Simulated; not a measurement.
Given:

End structure of H on the unreconstructed (001) surface of TiAl3 (top plane 2 Al), one in a 2x2 cell, started at the site 'top Al':

```
CELL_PARAMETERS angstrom
      7.69238     0.00000     0.00000
      0.00000     7.69238     0.00000
      0.00000     0.00000    28.00000
ATOMIC_POSITIONS crystal
  Al 0.25000 0.00000 0.34996
  Al 0.25000 0.50000 0.34996
  Al 0.75000 0.00000 0.34996
  Al 0.75000 0.50000 0.34996
  Al 0.00000 0.25000 0.34996
  Al 0.00000 0.75000 0.34996
  Al 0.50000 0.25000 0.34996
  Al 0.50000 0.75000 0.34996
  Al 0.00000 0.00000 0.42513
  Al 0.00000 0.50000 0.42513
  Al 0.50000 0.00000 0.42513
  Al 0.50000 0.50000 0.42513
  Ti 0.25000 0.25000 0.42282
  Ti 0.25000 0.75000 0.42282
  Ti 0.75000 0.25000 0.42282
  Ti 0.75000 0.75000 0.42282
  Al 0.00016 0.24939 0.50013
  Al 0.00016 0.75061 0.50013
  Al 0.49984 0.24939 0.50013
  Al 0.49984 0.75061 0.50013
  Al 0.25000 0.00000 0.50088
  Al 0.25000 0.50000 0.50014
  Al 0.75000 0.00000 0.50007
  Al 0.75000 0.50000 0.49977
  Al 0.25000 0.25271 0.57700
  Al 0.25000 0.74729 0.57700
  Al 0.75000 0.24971 0.57470
  Al 0.75000 0.75029 0.57470
  Ti 0.00231 0.00000 0.57927
  Ti 0.99875 0.50000 0.57532
  Ti 0.49769 0.00000 0.57927
  Ti 0.50125 0.50000 0.57532
  Al 0.25000 0.00000 0.65515
  Al 0.25000 0.50000 0.65295
  Al 0.75000 0.00000 0.65011
  Al 0.75000 0.50000 0.64828
  Al 0.99742 0.25656 0.64926
  Al 0.99742 0.74344 0.64926
  Al 0.50258 0.25656 0.64926
  Al 0.50258 0.74344 0.64926
  H  0.25000 0.00000 0.71268
```

Model: 41-atom slab, 8.4 Å thick at the start under the adsorbate (thin: gaps and levels are the slab's own), 4x4x1 mesh, Fermi-Dirac 0.1 eV, dipole correction, 16 atoms held, the rest relaxed; held to the start's symmetry, so lower structures may exist; no spin, no spin-orbit, no U, no dispersion correction.

Negative values mean binding.

### Question
Estimate the work function of the top face that PBE returns for this input.

### Answer
4.55 eV

### Question
Predict the adsorption energy against ½ H2(g) from PBE.

### Answer
0.018 eV

### Question
What change of the work function does PBE give?

### Answer
0.29 eV
